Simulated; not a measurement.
# BN, point defects

Base system: a 24-atom supercell of BN in the zinc blende structure (space group F-43m, No. 216; a = 3.605 Å) at its relaxed geometry.

One neutral defect a cell, atoms relaxed at fixed cell.

Method: PBEsol, scalar-relativistic without spin-orbit coupling, earlier PAW set.

| case | pressure | largest displacement of a host atom from its site in the perfect cell | total moment of the cell |
|---|---|---|---|
| perfect supercell | 0.0 GPa | – | – |
| B vacancy, symmetric start | 2.5 GPa | 0.14 Å | 1.1 μB |
| H interstitial (started 1.47 Å from the nearest host atom), symmetric start | 7.1 GPa | 0.03 Å | 0.0 μB |
| N vacancy | -2.2 GPa | 0.10 Å | 0.0 μB |
| B on a N site (antisite) | 11.0 GPa | 0.12 Å | 0.3 μB |
| Ru on a B site, symmetric start | 35.4 GPa | 0.47 Å | 0.0 μB |

The magnetic state is the one reached from the starting moments; the real material's order can differ, and small cells can't hold many antiferromagnetic ones. In so small a cell the defect repeats every few ångströms: this is an ordered compound, not a dilute defect. The mesh was chosen for an insulator and is coarse for the defect cells, which all have partly filled bands, so their moments are rough. Defects with a symmetric start kept the site's symmetry and may sit on a saddle; the others started slightly shaken. Seeded moments were not kept for the H interstitial, the N vacancy and Ru on a B site; the antisite ended with a total of 0.3 μB.
